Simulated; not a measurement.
# How far PBE and r2SCAN part for Eu, 4 layers

Consider Eu in the bcc (W type) structure (space group Im-3m, No. 229; a = 4.3839 Å; ferromagnetic). Axes: x, y, z lie along the cube axes.

(Cell as relaxed with PBE.)

Levels (PAW): PBE (420 eV, scalar-relativistic without spin-orbit coupling); r2SCAN (500 eV, no spin-orbit coupling).

Each level relaxes its own structure.

```json
[
 {"base": "volume per atom", "PBE": "42.13 Å³", "r2SCAN": "43.98 Å³"},
 {"base": "lattice parameter a", "PBE": "4.384 Å", "r2SCAN": "4.447 Å"},
 {"base": "band gap", "PBE": "zero", "r2SCAN": "zero"},
 {"base": "largest site moment", "PBE": "7.01 μB", "r2SCAN": "7.32 μB"}
]
```

One thing is altered: a free-standing slab of 4 layers (4 atoms, 1 a layer) is cut normal to [110], with 15 Å of vacuum and the in-plane cell held at bulk.

```tsv
quantity	PBE	r2SCAN
magnetic state	ferromagnetic	?
shortest interatomic distance	3.729 Å	?
largest site moment	7.07 μB	?
excess energy per area of both faces (slab less bulk energy over the cell's area: twice a surface energy) (uncertain by up to 0.05 J/m²)	1.02 J/m²	?
band gap	zero	?
```

Question: Predict the r2SCAN column.

Answer: 
- magnetic state, r2SCAN: ferromagnetic
- shortest interatomic distance, r2SCAN: 3.763 Å
- largest site moment, r2SCAN: 7.31 μB
- excess energy per area of both faces (slab less bulk energy over the cell's area: twice a surface energy) (uncertain by up to 0.05 J/m²), r2SCAN: 1.04 J/m²
- band gap, r2SCAN: zero

PBE's shortest interatomic distance lies 0.034 Å below r2SCAN's (0.9 %); PBE's largest site moment lies 0.24 μB below r2SCAN's; the two agree on the magnetic state and band gap. Neither level is exact; r2SCAN is the comparison here, not a measurement.

The magnetic state is the one reached from the starting moments; the real material's order can differ, and small cells can't hold many antiferromagnetic ones. The state of the 4f shell was not checked for lower solutions. Slab and bulk use different k-meshes, which limits the precision of the excess energy. No phonon test of stability was made.
